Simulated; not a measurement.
Base system: C in the graphite type structure (space group P6_3/mmc, No. 194; layered, stacked along the Cartesian z axis).

```
C
1.0
    2.46500     0.00000     0.00000
   -1.23250     2.13475     0.00000
    0.00000     0.00000     6.73046
C
4
Direct
  0.00000   0.00000   0.25000
  0.00000   0.00000   0.75000
  0.33333   0.66667   0.25000
  0.66667   0.33333   0.75000
```

Calculations: plane-wave PAW DFT at the PBE-D3(BJ) level (unnamed code 420 eV), spin-orbit coupling left out.

Base values:

The c/a ratio is 2.730. The lattice parameter a comes out as 246.5 pm.

One thing is altered: a hydrostatic pressure of 3 GPa.

**Question.** How does this affect the c/a ratio and lattice parameter a?

**Answer.** The c/a ratio decreases by 0.1566, from 2.730 to 2.574; the lattice parameter a shrinks by 0.6 pm to 245.9 pm.

Both cells were solved on a 15 × 15 × 5 k-mesh. Load acts through the strain it causes; cell and atoms are relaxed under it. Stability against distortions was not tested.
